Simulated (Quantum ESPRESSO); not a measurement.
**A self-consistent single point of LaH3 (Fm-3m, 4 atoms in the cell) with Quantum ESPRESSO**

Method of the run: LDA (PZ), PseudoDojo standard norm-conserving (PBE) pseudopotentials (plane waves; Quantum ESPRESSO).

This input was run:

```fortran
&control
  calculation = 'scf'
  prefix = 'LaH3'
  outdir = './work'
  pseudo_dir = './'
  verbosity = 'high'
  tprnfor = .true.
  tstress = .true.
/
&system
  ibrav = 0
  nat = 4
  ntyp = 2
  ecutwfc = 110
  occupations = 'smearing'
  smearing = 'gaussian'
  degauss = 0.019992
  input_dft = 'pz'
/
&electrons
  conv_thr = 1.0d-10
/
ATOMIC_SPECIES
La   138.9055  La.upf
H      1.0080  H.upf
CELL_PARAMETERS angstrom
   0.0000000000     2.8441600000     2.8441600000
   2.8441600000     0.0000000000     2.8441600000
   2.8441600000     2.8441600000     0.0000000000
ATOMIC_POSITIONS crystal
La    0.0000000000    0.0000000000    0.0000000000
H     0.5000000000    0.5000000000    0.5000000000
H     0.7500000000    0.7500000000    0.7500000000
H     0.2500000000    0.2500000000    0.2500000000
K_POINTS automatic
10 10 10  0 0 0
```

Log, with long lists cut:

```
     Message from routine setup:
     using ibrav=0 with symmetry is DISCOURAGED, use correct ibrav instead
     G-vector sticks info
     --------------------
     sticks:   dense  smooth     PW     G-vecs:    dense   smooth      PW
     Sum        1759    1759    499                48359    48359    7391

     bravais-lattice index     =            0
     lattice parameter (alat)  =       7.6010  a.u.
     unit-cell volume          =     310.5194 (a.u.)^3
     number of atoms/cell      =            4
     number of atomic types    =            2
     number of electrons       =        14.00
     number of Kohn-Sham states=           11
     kinetic-energy cutoff     =     110.0000  Ry
     charge density cutoff     =     440.0000  Ry
     scf convergence threshold =      1.0E-10
     mixing beta               =       0.7000
     number of iterations used =            8  plain     mixing
     Exchange-correlation= PZ
                           (   1   1   0   0   0   0   0)

     crystal axes: (cart. coord. in units of alat)
               a(1) = (   0.000000   0.707107   0.707107 )
               a(2) = (   0.707107   0.000000   0.707107 )
               a(3) = (   0.707107   0.707107   0.000000 )

     reciprocal axes: (cart. coord. in units 2 pi/alat)
               b(1) = ( -0.707107  0.707107  0.707107 )
               b(2) = (  0.707107 -0.707107  0.707107 )
               b(3) = (  0.707107  0.707107 -0.707107 )

     ./La.upf
     Pseudo is Norm-conserving + core correction, Zval = 11.0
     Using radial grid of 1812 points,  8 beta functions with:

     ./H.upf
     Pseudo is Norm-conserving, Zval =  1.0
     Using radial grid of 1166 points,  3 beta functions with:

     atomic species   valence    mass     pseudopotential
     La               11.00   138.90550     La( 1.00)
     H                 1.00     1.00800     H ( 1.00)

     48 Sym. Ops., with inversion, found

   Cartesian axes

     site n.     atom                  positions (alat units)
         1        La     tau(   1) = (   0.0000000   0.0000000   0.0000000  )
         2        H      tau(   2) = (   0.7071068   0.7071068   0.7071068  )
         3        H      tau(   3) = (   1.0606602   1.0606602   1.0606602  )
         4        H      tau(   4) = (   0.3535534   0.3535534   0.3535534  )

   Crystallographic axes

     site n.     atom                  positions (cryst. coord.)
         1        La     tau(   1) = (  0.0000000  0.0000000  0.0000000  )
         2        H      tau(   2) = (  0.5000000  0.5000000  0.5000000  )
         3        H      tau(   3) = (  0.7500000  0.7500000  0.7500000  )
         4        H      tau(   4) = (  0.2500000  0.2500000  0.2500000  )

     number of k points=    47  Gaussian smearing, width (Ry)=  0.0200
                       cart. coord. in units 2pi/alat
        k(    1) = (   0.0000000   0.0000000   0.0000000), wk =   0.0020000
        k(    2) = (   0.0707107   0.0707107  -0.0707107), wk =   0.0160000
        k(    3) = (   0.1414214   0.1414214  -0.1414214), wk =   0.0160000
   [... 44 lines left out ...]

     Dense  grid:    48359 G-vectors     FFT dimensions: (  54,  54,  54)

     Initial potential from superposition of free atoms

     starting charge      13.9911, renormalised to      14.0000

     Self-consistent Calculation

     iteration #  1     ecut=   110.00 Ry     beta= 0.70
     Davidson diagonalization with overlap

---- Real-time Memory Report at c_bands before calling an iterative solver
           113 MiB given to the printing process from OS
            82 MiB allocation reported by mallinfo(arena+hblkhd)
------------------
     ethr =  1.00E-02,  avg # of iterations =  2.8

     total energy              =     -73.62849109 Ry
     estimated scf accuracy    <       0.15658986 Ry

     iteration #  2     ecut=   110.00 Ry     beta= 0.70
     Davidson diagonalization with overlap

---- Real-time Memory Report at c_bands before calling an iterative solver
           127 MiB given to the printing process from OS
            97 MiB allocation reported by mallinfo(arena+hblkhd)
------------------
     ethr =  1.12E-03,  avg # of iterations =  4.3

     total energy              =     -73.67511881 Ry
     estimated scf accuracy    <       0.02522687 Ry

     iteration #  3     ecut=   110.00 Ry     beta= 0.70
     Davidson diagonalization with overlap

---- Real-time Memory Report at c_bands before calling an iterative solver
           129 MiB given to the printing process from OS
            98 MiB allocation reported by mallinfo(arena+hblkhd)
------------------
     c_bands:  1 eigenvalues not converged
     c_bands:  1 eigenvalues not converged
     c_bands:  4 eigenvalues not converged
     c_bands:  1 eigenvalues not converged
     ethr =  1.80E-04,  avg # of iterations = 12.2

     total energy              =     -73.69380303 Ry
     estimated scf accuracy    <       0.00057641 Ry

   [... 4 blocks of this kind left out ...]

     iteration #  8     ecut=   110.00 Ry     beta= 0.70
     Davidson diagonalization with overlap

---- Real-time Memory Report at c_bands before calling an iterative solver
           136 MiB given to the printing process from OS
           105 MiB allocation reported by mallinfo(arena+hblkhd)
------------------
     c_bands:  2 eigenvalues not converged
     c_bands:  3 eigenvalues not converged
     c_bands:  1 eigenvalues not converged
     c_bands:  3 eigenvalues not converged
     c_bands:  1 eigenvalues not converged
     c_bands:  1 eigenvalues not converged
   [... 8 lines left out ...]
     c_bands:  1 eigenvalues not converged
     c_bands:  1 eigenvalues not converged
     c_bands:  2 eigenvalues not converged
     c_bands:  1 eigenvalues not converged
     c_bands:  1 eigenvalues not converged
     ethr =  4.56E-11,  avg # of iterations = 14.6

     total energy              =     -73.69531163 Ry
     estimated scf accuracy    <          1.4E-09 Ry

     iteration #  9     ecut=   110.00 Ry     beta= 0.70
     Davidson diagonalization with overlap

---- Real-time Memory Report at c_bands before calling an iterative solver
           137 MiB given to the printing process from OS
           107 MiB allocation reported by mallinfo(arena+hblkhd)
------------------
     c_bands:  2 eigenvalues not converged
     c_bands:  2 eigenvalues not converged
     c_bands:  1 eigenvalues not converged
     c_bands:  1 eigenvalues not converged
     c_bands:  1 eigenvalues not converged
     c_bands:  1 eigenvalues not converged
     c_bands:  1 eigenvalues not converged
     c_bands:  1 eigenvalues not converged
     c_bands:  1 eigenvalues not converged
     c_bands:  1 eigenvalues not converged
     ethr =  1.00E-11,  avg # of iterations =  9.4

     End of self-consistent calculation

          k = 0.0000 0.0000 0.0000 (  5985 PWs)   bands (ev):

   -23.4430  -6.8191  -6.8191  -6.8191   2.0225   7.0647  10.0586  10.0586
    10.0586  10.3198  11.1323

     occupation numbers
     1.0000   1.0000   1.0000   1.0000   1.0000   1.0000   0.0487   0.0487
     0.0487   0.0013   0.0000

          k = 0.0707 0.0707-0.0707 (  6054 PWs)   bands (ev):

   -23.4336  -6.9260  -6.8296  -6.8296   2.2519   6.7143   9.7495  10.1306
    10.1306  10.5187  10.9824

     occupation numbers
     1.0000   1.0000   1.0000   1.0000   1.0000   1.0000   0.4798   0.0211
     0.0211   0.0000   0.0000

   [... 45 blocks of this kind left out ...]

     the Fermi energy is     9.7398 ev

!    total energy              =     -73.69531163 Ry
     estimated scf accuracy    <          3.7E-11 Ry
     smearing contrib. (-TS)   =      -0.00050920 Ry
     internal energy E=F+TS    =     -73.69480243 Ry

     The total energy is F=E-TS. E is the sum of the following terms:
     one-electron contribution =      -3.26563799 Ry
     hartree contribution      =       7.06714701 Ry
     xc contribution           =     -18.59336225 Ry
     ewald contribution        =     -58.90294920 Ry

     convergence has been achieved in   9 iterations

     Forces acting on atoms (cartesian axes, Ry/au):

     atom    1 type  1   force =    -0.00000000   -0.00000000   -0.00000000
   [... zero for the other atoms too ...]

     Total force =     0.000000     Total SCF correction =     0.000000

          total   stress  (Ry/bohr**3)                   (kbar)     P=      -84.80
  -0.00057646   0.00000000   0.00000000          -84.80        0.00        0.00
   0.00000000  -0.00057646   0.00000000            0.00      -84.80        0.00
   0.00000000   0.00000000  -0.00057646            0.00        0.00      -84.80

   JOB DONE.
```

The run converged in 9 iterations.

The starting cell comes from a database of computed structures (which also holds hypothetical and non-ambient phases and stackings), without a prior relaxation at this level. Its lattice was rescaled by a random factor within 2.5 % of one. With a pressure of about -8 GPa the cell is away from its equilibrium volume at this level.

Cost on one core of a shared machine: roughly 2 min.
